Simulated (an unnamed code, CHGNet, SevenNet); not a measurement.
AlCl3 (C2/m, No. 12): enthalpy of formation by level of theory

No measured value is used here.

```json
[
 {"level (code)": "CHGNet 0.3.0", "value (eV/atom)": "-1.991"},
 {"level (code)": "SevenNet-0", "value (eV/atom)": "-1.583"},
 {"level (code)": "SevenNet-l3i5", "value (eV/atom)": "-1.559"},
 {"level (code)": "LDA (unnamed code)", "value (eV/atom)": "-1.780"},
 {"level (code)": "PBE (unnamed code)", "value (eV/atom)": "-1.559"},
 {"level (code)": "PBEsol (unnamed code)", "value (eV/atom)": "-1.612"},
 {"level (code)": "PBE-D3(BJ) (unnamed code)", "value (eV/atom)": "-1.658"},
 {"level (code)": "PBE-D4 (unnamed code)", "value (eV/atom)": "-1.667"}
]
```

The crystal is layered, and the levels differ mostly in the layer spacing: 8.7 Å with CHGNet 0.3.0, 6.8 Å with SevenNet-0, 6.7 Å with PBE and 5.9 Å with PBE-D3(BJ). CHGNet 0.3.0, SevenNet-0, SevenNet-l3i5: a reference is a gas molecule, outside the model's training data. CHGNet 0.3.0: the cell moved over 20 % in volume from its start. CHGNet 0.3.0: the energies of CHGNet 0.3.0 can hold anion corrections fitted to measured formation enthalpies. PBE-D3(BJ) and PBE-D4 share one cell; every other level is taken at its own relaxed cell. Energies are static-lattice values at 0 K. The unnamed code's density-functional and Hartree–Fock values are scalar-relativistic unless marked +SOC, with PAW data made under PBE.

Machine-learned potentials (CHGNet 0.3.0, SevenNet-0, SevenNet-l3i5) are trained on DFT data: a solid inside that data is no test of them.

The unnamed code is a quantum-chemistry and plane-wave program.
